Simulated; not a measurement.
Consider BaTiO3 in the cubic perovskite structure (space group Pm-3m, No. 221; a = 4.019 Å). Axes: x, y, z lie along the cube axes.

Calculations: PBE, spin-orbit coupling left out, earlier PAW set.

Before the change:

The band gap is 1.79 eV.

It is then changed as follows: compressive biaxial strain of 3.15 % in the plane normal to [111], as in epitaxy on a mismatched substrate; the out-of-plane cell vector and the atoms relax.

Problem. What does the calculation give for the band gap after the change?

Solution. The band gap decreases by 0.04 eV, from 1.79 eV to 1.75 eV.

Problem. What happens to the valence-band top at Γ?

Solution. The valence-band top at Γ (three highest levels, from the VBM) amounts to 0.00, 0.00, -0.33 eV.

Whether these cells are dynamically stable was not tested. The final runs are not spin-polarised. Many cubic perovskites are stable only at high temperature; tilts and polar distortions were not tested. This is not the structure that BaTiO3 has at room temperature and ambient pressure.
